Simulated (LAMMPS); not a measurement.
Mo (bcc) at 100 K and zero pressure, started from the crystal, with several potentials, in cells of their own sizes.

Models:
- MEAM MoCoNiVFeAlCr_2nn.meam: classical MD, pair style meam, file MoCoNiVFeAlCr_2nn.meam (LAMMPS); Wang, J., Kwon, H., Kim, H.S. et al. A neural network model for high entropy alloy design. npj Comput Mater 9, 60 (2023).
- MEAM library.meam-Mo: classical MD, pair style meam, file library.meam (library.meam-Mo) (LAMMPS); Baskes, Phys Rev B, 46, 2727-2742 (1992)
- SNAP Mo_Chen_PRM2017.snap: MD with a machine-learned potential, pair style snap, file Mo_Chen_PRM2017.snap (LAMMPS)
- SNAP Mo_Zuo_JPCA2020.quadratic.snap: MD with a machine-learned potential, pair style snap, file Mo_Zuo_JPCA2020.quadratic.snap (LAMMPS); Y. Zuo, C. Chen, X, Li, Z. Deng, Y. Chen, J. Behler, G. Csányi, A. V. Shapeev, A. P. Thompson, M. A. Wood, S. P. Ong, "Performance and Cost Assessment of Machine Learning Interatomic Potentials" J. Phys. Chem. A 124, 4, 731-745 (2020)
- SNAP Mo_Zuo_JPCA2020.snap: MD with a machine-learned potential, pair style snap, file Mo_Zuo_JPCA2020.snap (LAMMPS); Y. Zuo, C. Chen, X, Li, Z. Deng, Y. Chen, J. Behler, G. Csányi, A. V. Shapeev, A. P. Thompson, M. A. Wood, S. P. Ong, "Performance and Cost Assessment of Machine Learning Interatomic Potentials" J. Phys. Chem. A 124, 4, 731-745 (2020)

```
potential                                                           state                    volume   first peak of g(r)       coordination number  mean phonon frequency  rough cost (ms per atom and simulated ps)
-----------------------------------  ------------------------------------  ------------------------  -------------------  ------------------------  ---------------------  -----------------------------------------
MEAM MoCoNiVFeAlCr_2nn.meam           crystal; no diffusion seen in 30 ps  15.6034 ± 0.0001 Å³/atom  2.73 Å, height 15.5  14.0 (counted to 3.82 Å)                7.1 THz                                   10 to 30
MEAM library.meam-Mo                  crystal; no diffusion seen in 30 ps  15.6612 ± 0.0001 Å³/atom  2.73 Å, height 12.4  14.0 (counted to 3.82 Å)                5.0 THz                                    3 to 10
SNAP Mo_Chen_PRM2017.snap            crystal; no diffusion seen in 9.0 ps  15.8120 ± 0.0003 Å³/atom  2.74 Å, height 14.9  14.0 (counted to 3.82 Å)                5.7 THz                                  30 to 100
SNAP Mo_Zuo_JPCA2020.quadratic.snap  crystal; no diffusion seen in 9.0 ps  15.9563 ± 0.0004 Å³/atom  2.74 Å, height 13.6  8.00 (counted to 2.98 Å)                5.6 THz                                 100 to 300
SNAP Mo_Zuo_JPCA2020.snap            crystal; no diffusion seen in 9.0 ps  15.9336 ± 0.0002 Å³/atom  2.74 Å, height 13.8  8.00 (counted to 2.98 Å)                5.8 THz                                 100 to 300
```

Costs are rough: whole-run CPU time with set-up and analysis, from shared machines, in bands a factor of about three wide.

Caution: the potential MEAM library.meam-Mo is a first-neighbour MEAM set with a 4 Å cutoff, used here without a parameter file and away from the static properties it was fitted to.

States go by the mean squared displacement: a species diffuses where it passes 1.5 Å², still rises and gives D over 1e-6 cm²/s; a crystal has left its structure where atoms lie 0.35 Å off their sites on average or a cubic box changes its shape by 3 %, or the axial ratios of another lie 8 % off the starting cell's, which the potential's own relaxation can also do.

Errors shown are sampling errors alone.
